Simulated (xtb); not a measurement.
xtb 6.7.1, GFN2-xTB: Nb(NtBu)(NH2)(NEt2)2 (CC[N](CC)[Nb]([NH2])(=[N]C(C)(C)C)[N](CC)CC), 48 atoms. The geometry is a generated start, not checked to be a minimum at this level.

```
Property                                                                                                        Value
------------------------  -------------------------------------------------------------------------------------------
method                                                                                                       GFN2-xTB
--acc                                                                                                     1 (default)
--etemp (K)                                                                                             300 (default)
detailed input (--input)  none: ANC optimiser, Lindh (1995) Hessian, microcycle=20, maxdispl=1.0, hlow=0.01 (default)
basis functions                                                                                                   105
valence electrons                                                                                                 104
```

Charge 0 and multiplicity 1 are set for this test and not shown to be the ground state.

The structure is relaxed from this start with --opt LEVEL for the levels crude, sloppy, loose, lax, normal, tight, vtight, extreme, once each. Up to the end of the extreme run atoms move by at most 1.1 Å along an axis.

Q: Which level is enough to come within 5 meV of the tightest end point?

A: normal: 44 cycles against 68, ending 0.67 meV above.

```
level    cycles  energy above the extreme run (meV)  gradient norm (eV/Å)
-------  ------  ----------------------------------  --------------------
crude         1                                  52                 0.080
sloppy        1                                  52                 0.080
loose         1                                  52                 0.080
lax           1                                  52                 0.080
normal       44                                0.67                 0.015
tight        54                               0.095                0.0069
vtight       66                          under 0.01                0.0013
extreme      68                                   —                0.0011
```
